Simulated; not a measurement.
Thickness series in SnO

Start from SnO (relaxed to space group Cmce, No. 64; a = 4.509 Å, b = 5.163 Å, c = 12.144 Å; a layered crystal, not the common tetragonal litharge form).

Free-standing slabs (4 atom(s) a layer) normal to the stacking axis with 15 Å of vacuum; in-plane cell relaxed.

Method: plane-wave PAW DFT at the r2SCAN+rVV10 level (unnamed code 500 eV), no spin-orbit coupling.

| case | in-plane lattice parameter a (primitive cell) | thickness between the outermost nuclei | band gap |
|---|---|---|---|
| base | 3.427 Å | – | 1.64 eV |
| 1 layer | 3.432 Å | 2.77 Å | 2.51 eV |
| 2 layers | 3.429 Å | 8.86 Å | 2.21 eV |
| 3 layers | 3.428 Å | ? | ? |

**Question.** What belongs in the blanks?

**Answer.** 
- 3 layers, thickness between the outermost nuclei: 14.94 Å
- 3 layers, band gap: 2.01 eV

Whether these cells are dynamically stable was not tested.
